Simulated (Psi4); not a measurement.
Psi4 1.11, BP86/def2-tzvp: Al2(mu-H)2(Me)4 ([CH3][AlH][CH3].[CH3][AlH][CH3]), 20 atoms. The geometry is a generated start, not checked to be a minimum at this level.

```yaml
task: energy
method: bp86
basis: def2-tzvp
memory: 32 GB
scf_type: df (default)
guess: auto, which took SAD (default)
diis_max_vecs: 10 (default)
scf_initial_accelerator: adiis (default)
e_convergence: 1e-06 (default)
d_convergence: 1e-06 (default)
dft_radial_points: 75 (default)
dft_spherical_points: 302 (default)
basis functions (base settings): 282
grid points (base settings): 426628
```

Machine: one whole node, AMD EPYC (Zen 5), 96 cores on 1 socket, no SMT, 12 L3 cache groups.

Wall times, medians of two to five repeats, each run alone on the node (launch to exit). Processes are pinned to neighbouring cores unless said otherwise. Build: conda-forge: OpenMP (LLVM), MKL, Libint2. Other compilers and libraries give other times. Scratch files lie in a memory file system.

All on 32 threads. Base settings, kept where nothing else is said: dft_block_max_points = 256 (default), dft_basis_tolerance = 1e-12 (default), dft_block_scheme = octree (default). The candidates, on 32 cores each, agree within 1.0 meV/atom in energy:
A. dft_block_max_points = 1024
B. dft_basis_tolerance = 1e-15
C. the base settings
D. dft_basis_tolerance = 1e-08
E. dft_block_scheme = atomic

Task: Pick the fastest of these ways to run it.

Result: A and D, at 4.2 s, level within 8 % or the scatter of repeats. At the other end B takes 1.3× as long.

```json
[
 {"candidate": "A", "wall time": "4.2 s", "repeats": "3 runs within 1 %", "SCF iterations": "9"},
 {"candidate": "D", "wall time": "4.2 s", "repeats": "3 runs within 2 %", "SCF iterations": "9"},
 {"candidate": "E", "wall time": "4.6 s", "repeats": "3 runs within 2 %", "SCF iterations": "9"},
 {"candidate": "C", "wall time": "4.9 s", "repeats": "3 runs within 2 %", "SCF iterations": "9"},
 {"candidate": "B", "wall time": "5.3 s", "repeats": "3 runs within 4 %", "SCF iterations": "9"}
]
```

From the slowest to the fastest: The largest move is in exchange-correlation on the grid (Form V): 2.7 s to 1.5 s. Launch, exit and the like take 1.4 s of the 4.2 s.
